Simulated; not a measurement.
Mg on the 1x1 (110) surface of bcc W, one in a 2x1 cell, energies for each (14.3 Å²). Energies are against an atom of hcp Mg, without zero-point or thermal terms; each row is named by its start.

Calculation: PBE (plane waves to 420 eV, PAW).

Task: Which site binds most strongly?
A. top W
B. bridge W-W (span 3.2 Å)
C. bridge W-W (span 2.8 Å)

Result: B, bridge W-W (span 3.2 Å). Adsorption energies: bridge W-W (span 3.2 Å) -0.37 eV; bridge W-W (span 2.8 Å) -0.28 eV; top W 0.16 eV.
